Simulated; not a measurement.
Take ZnGeP2 in the chalcopyrite structure (space group I-42d, No. 122; a = 5.424 Å, c = 10.709 Å) as the base.

Structures relaxed with DFT with PBEsol, PAW potentials and a 420 eV plane-wave cutoff, no spin-orbit coupling.

Base:

Simulated powder pattern, Cu Kα1, λ = 1.54056 Å (kinematic, ideal powder, no thermal factors, no anomalous dispersion; the 14 strongest lines at most, above 2 %, up to 2θ = 90°):

| 2θ (°) | I/Imax (%) | hkl |
|---|---|---|
| 28.60 | 100 | (112) |
| 33.00 | 9.7 | (200) |
| 33.44 | 4.7 | (004) |
| 47.36 | 20 | (220) |
| 47.69 | 40 | (204) |
| 56.27 | 28 | (312) |
| 56.85 | 14 | (116) |
| 59.22 | 3.7 | (224) |
| 69.23 | 6.3 | (400) |
| 70.26 | 3.0 | (008) |
| 76.55 | 5.5 | (332) |
| 77.04 | 11 | (316) |
| 88.41 | 13 | (424) |
| 89.13 | 6.5 | (228) |

Now apply this change: every P is replaced by Co, then cell and atoms are relaxed.

After the change:

Simulated powder pattern, Cu Kα1, λ = 1.54056 Å (kinematic, ideal powder, no thermal factors, no anomalous dispersion; the 14 strongest lines at most, above 2 %, up to 2θ = 90°):

```tsv
2θ (°)	d (Å)	I/Imax (%)	hkl
39.99	2.253	100	(220)
40.78	2.211	97	(112)
57.84	1.593	32	(400)
58.44	1.578	63	(312)
73.17	1.292	15	(332)
81.61	1.179	22	(204)
86.30	1.126	9.0	(440)
86.81	1.121	18	(512)
```

The indices refer to each structure's own conventional cell; one index is shown for lines that coincide.

The magnetic state is the one reached from the starting moments; the real material's order can differ, and small cells can't hold many antiferromagnetic ones. Whether these cells are dynamically stable was not tested. As relaxed here, ZnCo2Ge is a hypothetical phase, not in the database extracts checked. Starting moments died away, wholly or in part, for P → Co; another magnetic solution may exist. ZnCo2Ge changed shape or symmetry markedly on relaxing and may have left the parent's structure type.
